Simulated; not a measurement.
Run on a (110) slab of TiPbO3 (cut from a parent of space group no. 221; 10 atoms in the cell): self-consistent single point

Method of the run: PBEsol, PAW files made with PBE (plane waves).

Input as run:

Input:
```yaml
# PbTiO3
crystal:
  lattice:
    - [3.96905000, 0.00000000, 0.00000000]
    - [0.00000000, 5.61308400, 0.00000000]
    - [0.00000000, 0.00000000, 18.20980000]
  atoms:
    - { symbol: Ti, position: [0.48982900, 0.14989000, 0.46060300] }
    - { symbol: Ti, position: [0.50161700, 0.61253400, 0.61571600] }
    - { symbol: Pb, position: [0.02537600, 0.60552000, 0.45877800] }
    - { symbol: Pb, position: [0.01814400, 0.12452600, 0.62199500] }
    - { symbol: O, position: [0.51443500, 0.88842600, 0.38278600] }
    - { symbol: O, position: [0.50019300, 0.38642400, 0.38411400] }
    - { symbol: O, position: [0.01487000, 0.12424500, 0.46188500] }
    - { symbol: O, position: [0.47426900, 0.37977700, 0.53597700] }
    - { symbol: O, position: [0.48036700, 0.85977600, 0.54039000] }
    - { symbol: O, position: [-0.01909900, 0.61888200, 0.61482000] }
kpoints:
  mp_grid: { grid: [7, 5, 1] }
hamiltonian:
  xc: pbesol
  pseudopotentials: { paw: { folder: ./paw }, kind: paw }
efield:
  axis: 3
  dipole_correction: true
scf:
  occupations: { method: cold, width: 0.1 }
output:
  forces: true
  eigenvalues: true
```

The program printed (abridged):

```
WARN basis.ecutwfc = 420 eV, the default
WARN dft: RAYON_NUM_THREADS=1 ignored (pool sized by the plan → 1); use --threads N
Pseudopotentials: kind: paw
Pseudopotential: Ti, paw, valence charge 12
Pseudopotential: Pb, paw, valence charge 14
Pseudopotential: O, paw, valence charge 6
Crystal: 10 atoms, lattice volume = 405.689 Å³
Basis set: ecut = 420 eV, 7943 PW (Γ), exchange–correlation on 54×80×250 points (8 copies of the dense FFT grid, shifted against one another)
Bands: 54, of which v1, the nominal top of the filled ones, is band 44 counted from 1 (43 counted from 0)
Symmetry: 1 space group operations
Space group: P1 (ITA 1), of the structure as read, at distance tolerance 7.4e-5 Å
k-points: 18 of 35 (time reversal used)
PAW frozen core: Ti, regenerated for the run's functional, and the local potential with it
PAW frozen core: Pb, regenerated for the run's functional, and the local potential with it
PAW frozen core: O, regenerated for the run's functional, and the local potential with it
Initial density: superposition of atomic densities (neutral atoms: chi_scale 0, normalization atom)
Initial wavefunctions: pseudopotential atomic-orbital guess
Eigensolver: davidson
Functional: x = pbesol(κ = 0.804, μ = 0.12345679012345678), c = pbesol(β = 0.046)
SCF iter   1: F=—  HF=-31844.781516 eV  |F-HF|=—  |Δ(HF+E_count)|=         —  Δρ=1.13e-1  dr2=1.03e2  ethr=3.10e-3  p=0.000 e·Å  D=5.21e-8 V/Å  ΔV_dip=-0.00 eV  dr2_dipole=2.18e1  V_vac-E_F(+/−)=7.83/7.83 eV  ⟨swp⟩=6.4  Hψ=4085  notcnv=0
all-band conjugate gradients solve this SCF's bands
efield: sawtooth ramp at fractional position 0.9524 (placed from the atoms, in the widest stretch of the axis that holds none …
preconditioner: auto → Resta (q_TF=auto, 2.115 Å⁻¹)
SCF iter   2: F=—  HF=-31963.841445 eV  |F-HF|=—  |Δ(HF+E_count)|=    1.19e2  S|Δr|=    0.00e0  Δρ=3.56e-1  dr2=2.76e3  ethr=3.10e-3  p=2.209 e·Å  D=9.85e-1 V/Å  ΔV_dip=-17.94 eV  dr2_dipole=1.10e3  V_vac-E_F(+/−)=-1.98/15.96 eV  ⟨swp⟩=13.2  Hψ=5780 [...]
   [... lines left out ...]
SCF iter  19: F=—  HF=-31826.445059 eV  |F-HF|=—  |Δ(HF+E_count)|=   4.78e-7  S|Δr|=    0.00e0  Δρ=6.01e-6  dr2=1.67e-7  ethr=6.16e-10  p=0.701 e·Å  D=3.13e-1 V/Å  ΔV_dip=-5.69 eV  dr2_dipole=2.36e-9  V_vac-E_F(+/−)=2.94/8.63 eV  ⟨swp⟩=2.1  Hψ=1294  [...]
SCF iter  20: F=-31826.445059 eV  HF=-31826.445059 eV  |F-HF|=4.66e-8  |Δ(HF+E_count)|=   8.11e-8  S|Δr|=    0.00e0  Δρ=2.11e-6  dr2=2.16e-8  ethr=1.14e-10  p=0.701 e·Å  D=3.13e-1 V/Å  ΔV_dip=-5.69 eV  dr2_dipole=4.60e-10  V_vac-E_F(+/−)=2.94/8.63 [...]
WARN: efield: at this solve's end the planar-averaged density reaches 1.19e-5 e/Å³ inside the ramp window [0.8975, 0.1073] (bound 1e-5 e/Å³) …
SCF 1 converged in 20 iterations: F = -31826.445059 eV  dr2 = 2.16e-8
SCF converged after 20 iterations
Stability not checked (fill_not_monotonic)
Free energy (F): -31826.445059 eV
Harris-Foulkes:  -31826.445059 eV  (|F-HF|=4.66e-8)
Internal energy: -31826.448139 eV  (E = F + TS)
E sigma→0 (E₀):  -31826.446086 eV
Entropy (-TS):   0.003079 eV (0.308 meV/atom)
Fermi energy:    -0.602328 eV
Dipole field:    D = 0.312696 V/Å  (p = 0.701057 e·Å, saw-weighted, corrected)
Work function:   Φ+ = 2.9393 eV   Φ− = 8.6336 eV
Levels:          The Fermi level and band energies are counted from a zero that moves with the ramp; work functions are not
Vacuum region:   at the solve's end the planar-averaged density reaches 1.19e-5 e/Å³ inside the ramp window [0.8975, 0.1073] (bound 1e-5 e/Å³)
--- Per-component energies (eV) ---
  E_band       = -1355.143020
  E_kinetic    = 2125.530824
  E_local      = -51459.333354  (includes V_loc(G=0)·N_el)
  E_nonlocal   = 1048.520982
  E_hartree    = 24581.805677
  E_xc         = -1056.437300
  E_vxc        = -1101.014695  (∫ρ·V_xc dr)
  E_paw        = -23447.050601  (= ΣΔE_a)
  E_vpaw       = -1124.951689  (= ΣTr[D̂ρ^β])
  E_aug_tail   = 0.004261  (compensation charges beyond the density's cutoff)
  E_efield     = 0.109609  (sawtooth field / dipole correction)
  E_vefield    = -7.502687  (∫n·V_field dr)
  E_ewald      = 16379.786926
  E_core_change = 0.614837  (= ΣΔE_core)
  E_smearing   = 0.003079  (= −TS)
  E_closure    = 0.000000  (closes the sum)
  Σ components = -31826.445059   (vs F -31826.445059, Δ=0.00e0)
--- Forces (eV/Å), atoms counted from 1 ---
  atom   1  Ti     0.60952727    -1.90785124    -5.85733612
  atom   2  Ti    -0.10154094     1.02897857    -6.06831926
  atom   3  Pb    -0.07877473     0.68756267    -2.60946817
  atom   4  Pb     0.17705433    -0.26515688    -1.37286359
  atom   5  O     -0.12399923     0.84854420     2.33856073
  atom   6  O     -0.05230784    -0.96626794     2.63451455
  atom   7  O     -0.83060883     0.36006908     1.97782848
  atom   8  O      0.26703144     1.76483247     3.89523547
  atom   9  O      0.04714520    -1.20428497     2.95524615
  atom  10  O      0.08647315    -0.34641545     2.10660772
  max |Σ_I F_I| component: 1.05e-5 eV/Å
--- Band table (eV; the first three rows and the last of 18) ---
  k-point 0: bands = ["-58.8599", "-56.7904", "-35.2662", "-35.2321", "-35.2005", "-33.2496", "-33.1952", "-33.1462", "-19.6744", "-18.9866", "-18.3819", "-18.0914", "-18.0524", "-17.9985", "-17.9703", "-17.9243", "-17.5421", "-16.4960", "-16.2996", [...]
  k-point 1: bands = ["-58.8599", "-56.7904", "-35.2662", "-35.2321", "-35.2005", "-33.2497", "-33.1952", "-33.1463", "-19.6413", "-18.9685", "-18.3853", "-18.0945", "-18.0524", "-18.0032", "-17.9969", "-17.9467", "-17.5067", "-16.4975", "-16.3048", [...]
  k-point 2: bands = ["-58.8599", "-56.7904", "-35.2663", "-35.2321", "-35.2007", "-33.2498", "-33.1952", "-33.1464", "-19.5835", "-18.9393", "-18.3875", "-18.1181", "-18.0537", "-18.0442", "-18.0052", "-17.9709", "-17.4451", "-16.4996", "-16.3139", [...]
  k-point 17: bands = ["-58.8592", "-56.7896", "-35.2879", "-35.2638", "-35.1981", "-33.2524", "-33.2456", "-33.1440", "-19.0691", "-18.9542", "-18.4157", "-18.0948", "-18.0462", "-17.9770", "-17.9294", "-17.8383", "-17.0774", "-16.5994", [...]
```

The run converged in 20 iterations.

The starting cell comes from a database of computed structures (which also holds hypothetical and non-ambient phases and stackings), without a prior relaxation at this level. The slab is cut from that crystal, and its faces are unrelaxed. Its atoms were displaced at random. Spin-orbit coupling is off. Spin polarisation is off, so a magnetic state, if there is one, cannot be reached. Forces in this geometry exceed 1 eV/Å.

Cost on one core of a shared machine: roughly 2 min.
